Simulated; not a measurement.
## Several settings converged on TaN (P31m, 6 atoms in the cell)

```
TaN
1.0
    5.23454     0.00000     0.00000
   -2.61727     4.53325     0.00000
    0.00000     0.00000     2.92932
Ta N
3 3
Direct
  0.00000   0.00000   0.01707
  0.33333   0.66667   0.50000
  0.66667   0.33333   0.50000
  0.39239   0.00000   0.00000
  0.60761   0.60761   0.00000
  0.00000   0.39239   0.00000
```

Base method: PBEsol, default PAW files made with PBE (plane waves).

Base settings: basis.ecutwfc = 30.9 Ry; kpoints.mp_grid.grid = 7 7 11; hamiltonian.xc = pbesol; hamiltonian.pseudopotentials = {kind: paw} (the program's default PAW files); scf.occupations.method = fermi_dirac; scf.occupations.width = 0.0073 Ry.

**The width of Fermi-Dirac smearing**

In this ladder: kpoints.mp_grid.grid = 12 12 18.

Narrow widths need finer meshes than wide ones, so the last steps can hold mesh noise.

Only quantities that move along the ladder and can be compared are tabulated; pressure and forces are left out, as mesh noise rules them at narrow widths.

```csv
scf.occupations.width,free energy less the last step's (meV/atom),energy extrapolated to zero width less the last step's (meV/atom)
0.0735 Ry,-483.98,133.65
0.0367 Ry,-75.53,26.47
0.022 Ry,-18.65,4.93
0.0147 Ry,-6.07,1.07
0.0073 Ry,0.00,0.00
```

Widest scf.occupations.width that holds the energy extrapolated to zero width within 2 meV/atom: not settled: the last two steps still differ by 1.1 meV/atom, over half the tolerance, so the ladder does not show it.

Widest scf.occupations.width that holds the free energy within 5 meV/atom: not settled: the last two steps still differ by 6.1 meV/atom, over half the tolerance, so the ladder does not show it.

**The width of Methfessel-Paxton smearing**

In this ladder: kpoints.mp_grid.grid = 12 12 18; scf.occupations.method = methfessel_paxton.

Narrow widths need finer meshes than wide ones, so the last steps can hold mesh noise.

Only quantities that move along the ladder and can be compared are tabulated; pressure and forces are left out, as mesh noise rules them at narrow widths.

| scf.occupations.width | free energy less the last step's (meV/atom) |
|---|---|
| 0.0735 Ry | 13.93 |
| 0.0367 Ry | 1.05 |
| 0.022 Ry | 0.13 |
| 0.0147 Ry | 0.00 |
| 0.0073 Ry | 0.00 |
| 0.0037 Ry | 0.00 |

Widest scf.occupations.width that holds the free energy within 0.5 meV/atom of the last step, with all finer ones: 0.022 Ry; the step before is off by 1.0 meV/atom.

On the base run: the starting cell comes from a database of computed structures (which also holds hypothetical and non-ambient phases and stackings), without a prior relaxation at this level. Its lattice was rescaled by up to half a per cent. One atom was moved a little off its site on purpose. Spin polarisation is off. In the base run, with a pressure of about -10 GPa the cell is away from its equilibrium volume at this level. The program's pressure includes its estimate of the finite-basis (Pulay) stress.

Left out of this page: 4 runs of the series outside the window shown, repeating another row's setting, or not comparable.

Keys are those of the program.
